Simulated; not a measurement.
Given:

```
CELL_PARAMETERS angstrom
      4.01186     0.00000     0.00000
     -2.00593     3.47437     0.00000
      0.00000     0.00000     9.82613
ATOMIC_POSITIONS crystal
  As 0.00000 0.00000 0.74968
  As 0.33333 0.66667 0.41669
  As 0.66667 0.33333 0.08346
  Ga 0.00000 0.00000 0.99955
  Al 0.33333 0.66667 0.66716
  Al 0.66667 0.33333 0.33346
```

No spin polarisation.

Method: r2SCAN, PAW, cutoff 500 eV, scalar-relativistic without spin-orbit coupling, earlier PAW set. Settings: 10×10×4 k-points, 0.05 eV Fermi–Dirac smearing.

**Question.** Predict the electron mass and gap character.

**Answer.** The electron mass is 0.17 mₑ along c, 0.089 mₑ across (at Γ) and the gap character (in this cell's own zone, which can be folded) is direct at Γ.

Each cell is one ordered arrangement of few atoms, which overstates ordering effects compared with a random alloy. Masses are band curvatures over ±0.01 Å⁻¹ around the edge. Stability against distortions was not tested. The cell was made from AlAs by this change: x(Ga) = 0.333, 6 atoms, P3m1.
